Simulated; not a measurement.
```yaml
crystal:
  lattice:
    - [6.31872, 0.00000, 0.00000]
    - [-3.15936, 5.47217, 0.00000]
    - [0.00000, 0.00000, 32.47000]
  atoms:
    - { symbol: S, position: [0.32678, 0.16050, 0.28544] }
    - { symbol: S, position: [0.33333, 0.66667, 0.28092] }
    - { symbol: S, position: [0.83950, 0.16628, 0.28544] }
    - { symbol: S, position: [0.83372, 0.67322, 0.28544] }
    - { symbol: W, position: [0.18200, 0.35596, 0.33313] }
    - { symbol: W, position: [0.17396, 0.81800, 0.33313] }
    - { symbol: W, position: [0.66667, 0.33333, 0.33227] }
    - { symbol: W, position: [0.64404, 0.82604, 0.33313] }
    - { symbol: S, position: [0.33223, 0.15977, 0.38118] }
    - { symbol: S, position: [0.33333, 0.66667, 0.39013] }
    - { symbol: S, position: [0.84023, 0.17247, 0.38118] }
    - { symbol: S, position: [0.82753, 0.66777, 0.38118] }
    - { symbol: Y, position: [0.02129, 0.68400, 0.45662] }
    - { symbol: Y, position: [0.31600, 0.33728, 0.45662] }
    - { symbol: Y, position: [0.66272, 0.97871, 0.45662] }
    - { symbol: Y, position: [0.00000, 0.00000, 0.54267] }
    - { symbol: Y, position: [0.33333, 0.66667, 0.54197] }
    - { symbol: Y, position: [0.66667, 0.33333, 0.53998] }
    - { symbol: Y, position: [0.00000, 0.66667, 0.62868] }
    - { symbol: Y, position: [0.33333, 0.33333, 0.62868] }
    - { symbol: Y, position: [0.66667, 0.00000, 0.62868] }
    - { symbol: Y, position: [0.00000, 0.00000, 0.71306] }
    - { symbol: Y, position: [0.33333, 0.66667, 0.71284] }
    - { symbol: Y, position: [0.66667, 0.33333, 0.71352] }
```

Level of theory: PBE+D3(BJ) (plane waves to 420 eV, PAW). Scalar-relativistic, without spin–orbit coupling; with elements this heavy it can move edges by tenths of an eV. Its k-point mesh 6×6×1, Fermi–Dirac width 0.05 eV. A dipole correction is on.

**Question.** Name the layers and their stacking, and give its binding and band alignment.

**Answer.** Y-slab (√3×√3) on WS2 (2×2), started at antiparallel, shifted by (2/3,1/3) (WS2 trigonal-prismatic (1H); layers strained to one cell); the local minimum reached from a spacing of 2.2 Å, and another start can end elsewhere.
The step of the vacuum level across the stack (top less bottom) is -1.27 eV, the in-plane strain of Y-slab against the same thin slab relaxed alone is +2.9 % and the interaction energy of the frozen layers is -117.4 meV/Å². The interaction energy without the D3 term at this geometry is -73.3 meV/Å² and the work functions of the lower and upper faces is 4.51 and 3.24 eV. The estimate of the barrier from a rigid shift of the sheet's edges is withheld, since binding this strong or this close can mix the sheet's bands with the metal's. The work function of the Y-slab alone, frozen as in the stack, is 3.25 eV. The electron barrier by the Schottky–Mott rule, from the layers frozen as in the stack is -1.27 eV.
